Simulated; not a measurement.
Output of an unnamed-code run (abridged):

```
WARN dft: RAYON_NUM_THREADS=1 ignored (pool sized by the plan → 1); use --threads N
Pseudopotentials: kind: paw
Pseudopotential: Cl, paw, valence charge 7
Crystal: 4 atoms, lattice volume = 109.609 Å³
Basis set: ecut = 420 eV, 2167 PW (Γ), exchange–correlation on 54×54×120 points (8 copies of the dense FFT grid, shifted against one another)
Bands: 18, of which v1, the nominal top of the filled ones, is band 14 counted from 1 (13 counted from 0)
Symmetry: 8 space group operations
Space group: Cmce (ITA 64), of the structure as read, at distance tolerance 4.8e-5 Å
k-points: 75 of 324
Initial density: superposition of atomic densities (chi_scale 0.1, normalization cell)
Initial wavefunctions: pseudopotential atomic-orbital guess
Eigensolver: davidson
Functional: x = pbe(κ = 0.804, μ = 0.2195149727645171), c = pbe(β = 0.06672455060314922)
SCF iter   1: F=—  HF=-4318.346392 eV  |F-HF|=—  |Δ(HF+E_count)|=         —  Δρ=4.87e-2  dr2=1.35e0  ethr=3.10e-3  ⟨swp⟩=7.6  Hψ=9003  notcnv=0
all-band conjugate gradients solve this SCF's bands
preconditioner: auto → Resta (q_TF=auto, 2.173 Å⁻¹)
SCF iter   2: F=—  HF=-4317.969954 eV  |F-HF|=—  |Δ(HF+E_count)|=   3.76e-1  Δρ=2.45e-2  dr2=3.57e-1  ethr=3.10e-3  ⟨swp⟩=2.0  Hψ=2128  notcnv=0
SCF iter   3: F=—  HF=-4317.863238 eV  |F-HF|=—  |Δ(HF+E_count)|=   1.07e-1  Δρ=1.95e-3  dr2=2.24e-3  ethr=1.27e-3  ⟨swp⟩=2.7  Hψ=2818  notcnv=0
SCF iter   4: F=—  HF=-4317.864164 eV  |F-HF|=—  |Δ(HF+E_count)|=   9.26e-4  Δρ=6.00e-4  dr2=3.38e-4  ethr=8.01e-6  ⟨swp⟩=2.1  Hψ=2978  notcnv=0
SCF iter   5: F=—  HF=-4317.864483 eV  |F-HF|=—  |Δ(HF+E_count)|=   3.19e-4  Δρ=1.10e-4  dr2=1.16e-5  ethr=1.21e-6  ⟨swp⟩=2.6  Hψ=2428  notcnv=0
SCF iter   6: F=—  HF=-4317.864472 eV  |F-HF|=—  |Δ(HF+E_count)|=   1.13e-5  Δρ=2.71e-5  dr2=5.52e-7  ethr=4.14e-8  ⟨swp⟩=2.1  Hψ=2304  notcnv=0
SCF iter   7: F=-4317.864472 eV  HF=-4317.864472 eV  |F-HF|=2.43e-9  |Δ(HF+E_count)|=   5.01e-7  Δρ=5.82e-6  dr2=3.52e-8  ethr=3.57e-10  ⟨swp⟩=8.5  Hψ=7487  notcnv=0
SCF 1 converged in 7 iterations: F = -4317.864472 eV  dr2 = 3.52e-8
SCF converged after 7 iterations
Free energy (F): -4317.864472 eV
Harris-Foulkes:  -4317.864472 eV  (|F-HF|=2.43e-9)
Internal energy: -4317.864472 eV  (E = F + TS)
E sigma→0 (E₀):  -4317.864472 eV
Fermi energy:    2.292421 eV
--- Per-component energies (eV) ---
  E_band       = -138.302217
  E_kinetic    = 608.508787
  E_local      = -1069.506296  (includes V_loc(G=0)·N_el)
  E_nonlocal   = 125.659145
  E_hartree    = 335.147867
  E_xc         = -427.345986
  E_vxc        = -462.438913  (∫ρ·V_xc dr)
  E_paw        = -2635.629194  (= ΣΔE_a)
  E_vpaw       = -10.819635  (= ΣTr[D̂ρ^β])
  E_aug_tail   = 0.000427  (compensation charges beyond the density's cutoff)
  E_ewald      = -1254.699223
  E_smearing   = -0.000000  (= −TS)
  E_closure    = 0.000000  (closes the sum)
  Σ components = -4317.864472   (vs F -4317.864472, Δ=0.00e0)
--- Forces (eV/Å), atoms counted from 1 ---
  atom   1  Cl     0.00000000     0.39271023     0.74949103
  atom   2  Cl    -0.00000000    -0.39271023    -0.74949103
  atom   3  Cl    -0.00000000    -0.39271023     0.74949103
  atom   4  Cl     0.00000000     0.39271023    -0.74949103
  max |Σ_I F_I| component: 2.22e-16 eV/Å
--- Stress (GPa, compression-positive) ---
        1.387916       0.000000       0.000000
        0.000000       2.239369       0.000000
        0.000000       0.000000       4.558912
  P = ⅓ Tr σ = 2.7287 GPa (27.287 kbar)
  The stress holds the Pulay correction. Without it, at fixed plane waves, as pw.x and ABINIT print it: P = 2.7232 GPa
--- Band table (eV; the first three rows and the last of 75) ---
  k-point 0: bands = ["-16.0464", "-15.7952", "-11.8428", "-11.0365", "-4.8225", "-3.4798", "-1.7377", "-1.6386", "-1.4839", "-1.3788", "0.2360", "0.7239", "0.9590", "1.0917", "3.4535", "4.4951", "7.7795", "7.9499"]
  k-point 1: bands = ["-16.0130", "-15.8358", "-11.7300", "-11.1620", "-4.6418", "-3.7111", "-1.6782", "-1.5710", "-1.4692", "-1.3949", "0.2386", "0.6076", "0.9792", "1.0730", "3.5879", "4.3099", "7.9400", "8.0803"]
  k-point 2: bands = ["-15.9279", "-15.9279", "-11.4522", "-11.4522", "-4.1971", "-4.1971", "-1.5678", "-1.5678", "-1.4328", "-1.4328", "0.3690", "0.3690", "1.0269", "1.0269", "3.9254", "3.9254", "8.1591", "8.1591"]
  k-point 74: bands = ["-15.7342", "-15.7342", "-11.3201", "-11.3201", "-4.1379", "-4.1379", "-2.8810", "-2.8810", "-1.9752", "-1.9752", "0.2968", "0.2968", "0.3313", "0.3313", "3.9210", "3.9210", "9.8800", "9.8800"]
```

The structure:

```xyz
4
Lattice="3.2325 -2.0375 0.0000 3.2325 2.0375 0.0000 0.0000 0.0000 8.3209" Properties=species:S:1:pos:R:3 pbc="T T T"
Cl     3.2325    -1.5708     5.0321
Cl     3.2325     1.5708     3.2888
Cl     3.2325    -0.4667     0.8716
Cl     3.2325     0.4667     7.4493
```

**Question.** What input produced this log?

**Answer.** Other spellings and defaults could give the same log, and not every line can be read from it. The input that was run (DFT, PBE, plane waves, PAW files):

Unnamed-code input:
```yaml
crystal:
  lattice:
    - [3.23254200, -2.03751300, 0.00000000]
    - [3.23254200, 2.03751300, 0.00000000]
    - [0.00000000, 0.00000000, 8.32089700]
  atoms:
    - { symbol: Cl, position: [0.88548000, 0.11452000, 0.60475000] }
    - { symbol: Cl, position: [0.11452000, 0.88548000, 0.39525000] }
    - { symbol: Cl, position: [0.61452000, 0.38548000, 0.10475000] }
    - { symbol: Cl, position: [0.38548000, 0.61452000, 0.89525000] }
basis:
  ecutwfc: 420.0
kpoints:
  mp_grid: { grid: [9, 9, 4] }
hamiltonian:
  xc: pbe
  pseudopotentials: { paw: { folder: ./paw }, kind: paw }
scf:
  occupations: { method: fermi_dirac, width: 0.05 }
output:
  forces: true
  eigenvalues: true
  stress: true
```

The starting cell comes from a database of computed structures (which also holds hypothetical and non-ambient phases and stackings), without a prior relaxation at this level. Its lattice was rescaled by a random factor within 2.5 % of one. The unnamed code's pressure includes its estimate of the finite-basis (Pulay) stress.

The unnamed code is a quantum-chemistry and plane-wave program.
